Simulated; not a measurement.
Here is the final geometry of a cell with a dislocation dipole in BP (zinc blende):

```yaml
crystal:
  lattice:
    - [33.42375, 0.00000, 0.00000]
    - [16.24765, 15.75610, -0.80405]
    - [0.00000, 0.00000, 3.21620]
  atoms:
    - { symbol: B, position: [0.07751, 0.00803, 0.47055] }
    - { symbol: P, position: [0.01810, 0.13277, 0.51726] }
    - { symbol: B, position: [0.05365, 0.17421, 0.53050] }
    - { symbol: P, position: [0.99331, 0.29912, 0.56631] }
    - { symbol: B, position: [0.99479, 0.00841, 0.98294] }
    - { symbol: P, position: [0.93511, 0.13309, 0.02850] }
    - { symbol: B, position: [0.97037, 0.17450, 0.03072] }
    - { symbol: P, position: [0.90998, 0.29920, 0.06638] }
    - { symbol: B, position: [0.94529, 0.34064, 0.07543] }
    - { symbol: P, position: [0.88414, 0.46540, 0.10010] }
    - { symbol: B, position: [0.86209, 0.34084, 0.57817] }
    - { symbol: P, position: [0.80098, 0.46529, 0.60338] }
    - { symbol: B, position: [0.24600, 0.00570, 0.48925] }
    - { symbol: P, position: [0.18617, 0.13095, 0.53867] }
    - { symbol: B, position: [0.22296, 0.17105, 0.59239] }
    - { symbol: P, position: [0.16184, 0.29744, 0.61464] }
    - { symbol: B, position: [0.16089, 0.00764, 0.97117] }
    - { symbol: P, position: [0.10157, 0.13246, 0.01972] }
    - { symbol: B, position: [0.13779, 0.17327, 0.04596] }
    - { symbol: P, position: [0.07726, 0.29873, 0.08058] }
    - { symbol: B, position: [0.11310, 0.34012, 0.11575] }
    - { symbol: P, position: [0.05172, 0.46632, 0.13510] }
    - { symbol: B, position: [0.02898, 0.34044, 0.58649] }
    - { symbol: P, position: [0.96780, 0.46562, 0.60973] }
    - { symbol: B, position: [0.41796, 0.00437, 0.62175] }
    - { symbol: P, position: [0.35587, 0.12965, 0.62971] }
    - { symbol: B, position: [0.39117, 0.17167, 0.65484] }
    - { symbol: P, position: [0.32990, 0.29684, 0.67710] }
    - { symbol: B, position: [0.33367, 0.00120, 0.07731] }
    - { symbol: P, position: [0.27204, 0.12798, 0.09498] }
    - { symbol: B, position: [0.30724, 0.17090, 0.12973] }
    - { symbol: P, position: [0.24576, 0.29714, 0.14856] }
    - { symbol: B, position: [0.28160, 0.33854, 0.18293] }
    - { symbol: P, position: [0.22096, 0.46405, 0.21635] }
    - { symbol: B, position: [0.19701, 0.33985, 0.64974] }
    - { symbol: P, position: [0.13582, 0.46627, 0.67187] }
    - { symbol: B, position: [0.17259, 0.50639, 0.72365] }
    - { symbol: P, position: [0.11265, 0.63175, 0.77093] }
    - { symbol: B, position: [0.14982, 0.67205, 0.80209] }
    - { symbol: P, position: [0.09326, 0.79783, 0.88103] }
    - { symbol: B, position: [0.08678, 0.50938, 0.16992] }
    - { symbol: P, position: [0.02523, 0.63621, 0.18677] }
    - { symbol: B, position: [0.06392, 0.67451, 0.28035] }
    - { symbol: P, position: [0.00919, 0.79944, 0.38818] }
    - { symbol: B, position: [0.01794, 0.84107, 0.90813] }
    - { symbol: P, position: [0.95975, 0.96684, 0.98744] }
    - { symbol: B, position: [0.93421, 0.85250, 0.51848] }
    - { symbol: P, position: [0.87622, 0.97210, 0.55098] }
    - { symbol: B, position: [0.58523, 0.00569, 0.64372] }
    - { symbol: P, position: [0.52307, 0.13032, 0.65671] }
    - { symbol: B, position: [0.55808, 0.17187, 0.66095] }
    - { symbol: P, position: [0.49687, 0.29634, 0.68500] }
    - { symbol: B, position: [0.50176, 0.00553, 0.13962] }
    - { symbol: P, position: [0.43957, 0.13032, 0.15045] }
    - { symbol: B, position: [0.47488, 0.17181, 0.16427] }
    - { symbol: P, position: [0.41363, 0.29657, 0.18789] }
    - { symbol: B, position: [0.44897, 0.33799, 0.19659] }
    - { symbol: P, position: [0.38846, 0.46270, 0.23100] }
    - { symbol: B, position: [0.36559, 0.33811, 0.69686] }
    - { symbol: P, position: [0.30515, 0.46304, 0.73149] }
    - { symbol: B, position: [0.34070, 0.50446, 0.74428] }
    - { symbol: P, position: [0.28114, 0.62927, 0.78983] }
    - { symbol: B, position: [0.31632, 0.67115, 0.79496] }
    - { symbol: P, position: [0.25792, 0.79722, 0.86080] }
    - { symbol: B, position: [0.25721, 0.50480, 0.24211] }
    - { symbol: P, position: [0.19776, 0.62971, 0.28937] }
    - { symbol: B, position: [0.23348, 0.67137, 0.30496] }
    - { symbol: P, position: [0.17565, 0.79745, 0.37179] }
    - { symbol: B, position: [0.18279, 0.83982, 0.88599] }
    - { symbol: P, position: [0.12525, 0.96573, 0.95526] }
    - { symbol: B, position: [0.10050, 0.84008, 0.39605] }
    - { symbol: P, position: [0.04238, 0.96600, 0.46471] }
    - { symbol: B, position: [0.75002, 0.00724, 0.61968] }
    - { symbol: P, position: [0.68829, 0.13171, 0.63275] }
    - { symbol: B, position: [0.72175, 0.17533, 0.61193] }
    - { symbol: P, position: [0.66155, 0.29848, 0.64068] }
    - { symbol: B, position: [0.66807, 0.00604, 0.13763] }
    - { symbol: P, position: [0.60603, 0.13057, 0.15090] }
    - { symbol: B, position: [0.64064, 0.17254, 0.14515] }
    - { symbol: P, position: [0.57961, 0.29672, 0.16955] }
    - { symbol: B, position: [0.61427, 0.33872, 0.15682] }
    - { symbol: P, position: [0.55414, 0.46209, 0.18967] }
    - { symbol: B, position: [0.53195, 0.33775, 0.68335] }
    - { symbol: P, position: [0.47148, 0.46190, 0.71703] }
    - { symbol: B, position: [0.50668, 0.50281, 0.70768] }
    - { symbol: P, position: [0.44668, 0.62626, 0.74859] }
    - { symbol: B, position: [0.48326, 0.66384, 0.71058] }
    - { symbol: P, position: [0.42479, 0.78452, 0.74500] }
    - { symbol: B, position: [0.42373, 0.50412, 0.23284] }
    - { symbol: P, position: [0.36386, 0.62887, 0.27696] }
    - { symbol: B, position: [0.39890, 0.67039, 0.27152] }
    - { symbol: P, position: [0.34012, 0.79644, 0.34334] }
    - { symbol: B, position: [0.34831, 0.83860, 0.86179] }
    - { symbol: P, position: [0.29486, 0.96280, 0.98023] }
    - { symbol: B, position: [0.26499, 0.83955, 0.37518] }
    - { symbol: P, position: [0.20891, 0.96512, 0.45820] }
    - { symbol: B, position: [0.91202, 0.01103, 0.51097] }
    - { symbol: P, position: [0.85225, 0.13430, 0.55359] }
    - { symbol: B, position: [0.88740, 0.17529, 0.54459] }
    - { symbol: P, position: [0.82702, 0.29941, 0.57954] }
    - { symbol: B, position: [0.82886, 0.01271, 0.06940] }
    - { symbol: P, position: [0.76873, 0.13544, 0.09550] }
    - { symbol: B, position: [0.80486, 0.17504, 0.07200] }
    - { symbol: P, position: [0.74475, 0.29839, 0.10562] }
    - { symbol: B, position: [0.77936, 0.34047, 0.09355] }
    - { symbol: P, position: [0.71841, 0.46466, 0.11923] }
    - { symbol: B, position: [0.69754, 0.33852, 0.62184] }
    - { symbol: P, position: [0.63737, 0.46169, 0.65107] }
    - { symbol: B, position: [0.67075, 0.50546, 0.63187] }
    - { symbol: P, position: [0.60904, 0.62998, 0.64672] }
    - { symbol: B, position: [0.64306, 0.67247, 0.63685] }
    - { symbol: P, position: [0.58003, 0.79713, 0.63847] }
    - { symbol: B, position: [0.59047, 0.50146, 0.16732] }
    - { symbol: P, position: [0.53025, 0.62412, 0.19333] }
    - { symbol: B, position: [0.56122, 0.67089, 0.15764] }
    - { symbol: P, position: [0.49822, 0.79598, 0.15360] }
    - { symbol: B, position: [0.53195, 0.83850, 0.14407] }
    - { symbol: P, position: [0.46701, 0.96317, 0.12476] }
    - { symbol: B, position: [0.44927, 0.83780, 0.65549] }
    - { symbol: P, position: [0.38322, 0.96105, 0.59403] }
    - { symbol: B, position: [0.83598, 0.50686, 0.60785] }
    - { symbol: P, position: [0.77391, 0.63150, 0.62184] }
    - { symbol: B, position: [0.80881, 0.67317, 0.62956] }
    - { symbol: P, position: [0.74521, 0.79786, 0.62909] }
    - { symbol: B, position: [0.75305, 0.50657, 0.11366] }
    - { symbol: P, position: [0.69109, 0.63108, 0.12816] }
    - { symbol: B, position: [0.72562, 0.67303, 0.12846] }
    - { symbol: P, position: [0.66241, 0.79771, 0.13231] }
    - { symbol: B, position: [0.69692, 0.83944, 0.13479] }
    - { symbol: P, position: [0.63355, 0.96412, 0.13736] }
    - { symbol: B, position: [0.61417, 0.83932, 0.63827] }
    - { symbol: P, position: [0.55036, 0.96399, 0.63629] }
    - { symbol: B, position: [0.00311, 0.50760, 0.63529] }
    - { symbol: P, position: [0.94114, 0.63293, 0.64383] }
    - { symbol: B, position: [0.97591, 0.67618, 0.67222] }
    - { symbol: P, position: [0.91041, 0.80007, 0.62266] }
    - { symbol: B, position: [0.91945, 0.50689, 0.11423] }
    - { symbol: P, position: [0.85737, 0.63170, 0.12603] }
    - { symbol: B, position: [0.89219, 0.67394, 0.14130] }
    - { symbol: P, position: [0.82763, 0.79860, 0.12552] }
    - { symbol: B, position: [0.86132, 0.84140, 0.12193] }
    - { symbol: P, position: [0.79778, 0.96630, 0.10931] }
    - { symbol: B, position: [0.77941, 0.83997, 0.63012] }
    - { symbol: P, position: [0.71612, 0.96464, 0.62932] }
```

k-points: Γ-centred 1×1×7 mesh; occupations: Fermi-Dirac, 0.050 eV; spin polarisation not allowed. Scalar-relativistic, no spin-orbit coupling.

Problem. What energy per length of line does PBE run with an electronic-structure code give over the perfect cell, and how are the core atoms bonded?

Solution. 
energy over the perfect cell per length of line (core and elastic energy of this array, and the fault between the partials): 0.837 eV/Å
number of neighbours within 2.341 Å: 3 for 2 atoms, 4 for 142 atoms
mean B-P distance (least to greatest): 1.968 Å (1.881 to 2.068)
electronic character of the cell: bands cross the Fermi level
